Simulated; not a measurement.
**Effect of Nb → Mo on KNbO3**

The parent structure is KNbO$_{3}$ (space group P4mm, No. 99; a = 3.970 Å, c = 4.066 Å).

Now apply this change: Mo takes the place of Nb on all its sites, then cell and atoms are relaxed.

Computed with PBEsol, without spin-orbit coupling. Γ-centred 12×12×12 mesh, Fermi–Dirac width 0.05 eV, for the changed cell.

The space group goes from P4mm (No. 99) to Pm-3m (No. 221) and the shortest interatomic distance rises by 0.092 Å (1.860 Å → 1.952 Å). The band gap changes from 1.57 eV to zero.

Cost of the whole job for the changed cell (relaxation, final SCF and bands): around 110 core-seconds (rough).

Stability against distortions was not tested. For KMoO3 in this form, whether it has been made was not checked. No Hubbard U is applied, and correlation can decide whether such a compound is a metal. The final runs are not spin-polarised. An odd electron count without spin: KMoO3. This is not the structure that KNbO3 has at room temperature and ambient pressure.
